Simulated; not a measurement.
**NH2 on the 1x1 (111) surface of rock-salt TiN (cut with top plane Ti), one in a 2x2 cell, started at the site 'bridge Ti-Ti (span 3.0 Å)'**

Host crystal: rock-salt TiN, a metal or without a clear band gap (PBE).

These are r2SCAN, at the PBE geometry (plane waves to 500 eV, PAW) values and carry that method's errors.

Set-up: 31 atoms, 7.2 Å thick at the start under the adsorbate (thin: gaps and levels are the slab's own); mesh 5x5x1; 0.1 eV smearing; dipole correction on; single point; no symmetry held, on the structure that PBE left; no spin, no spin-orbit, no U, no dispersion correction. At the end it is bonded to 3 Ti. In PBE it is, or lies within 0.03 eV of, the lowest of the starts that converged; the order may differ at this level.

```
Property                                                                                                                                         Result
--------------------------------------------------------------------------------------  ---------------------------------------------------------------
adsorption energy against NH3(g) − ½ H2(g) at the same level                                                                                   -1.89 eV
work function of the top face                                                                                                                   3.51 eV
change of the work function                                                                                                                    -1.28 eV
change of the step from the bottom to the top vacuum level, against the clean slab                                                             -1.27 eV
height of the binding atom over the mean of the host atoms within 0.3 Å of the top one                                                          1.465 Å
nearest host atoms of the binding atom                                                                         Ti at 2.17 Å, Ti at 2.30 Å, Ti at 2.30 Å
note                                                                                    in the relaxation the adsorbate left its starting site by 0.8 Å
cost                                                                                                                            roughly 11 core-minutes
```

A negative adsorption energy means that the adsorbate is more stable on the surface than in its reference.
